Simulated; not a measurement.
```xyz
12
Lattice="3.2163 0.0000 0.0000 0.0000 4.5485 0.0000 0.0000 0.0000 9.4238" Properties=species:S:1:pos:R:3 pbc="T T T"
Al     0.0000     0.0034    -0.0060
N      1.6082     1.0915     0.0135
Al     1.6082     2.2738     1.5254
N      0.0000     3.3810     1.5254
Al     0.0000     0.0034     3.0567
N      1.6082     1.0915     3.0372
Ga     1.6082     2.2841     4.6269
N      0.0000     3.4438     4.6097
Ga     0.0000     0.0107     6.2373
N      1.6082     1.1572     6.2373
Ga     1.6082     2.2841     7.8476
N      0.0000     3.4438     7.8648
```

All values below come from PBE (plane waves to 420 eV, PAW). Spin–orbit coupling is left out; PBE gaps are too small against experiment. Its k-point mesh 7×5×3, Fermi–Dirac width 0.01 eV.

Q: This cell holds two materials in layers. Name them, and give its gap.

A: A (110) superlattice of 3 layers of AlN and 3 of GaN (both in the zinc blende type), in-plane lattice that of GaN; the cell holds Al3N6Ga3 (AlN and GaN held in this type, which need not be the stable form).
- strain of bulk AlN held on this lattice, in plane and along the normal = +3.30 %, then -1.30 %
- PBE gap of the superlattice over the mesh and listed points off it = 2.26 eV
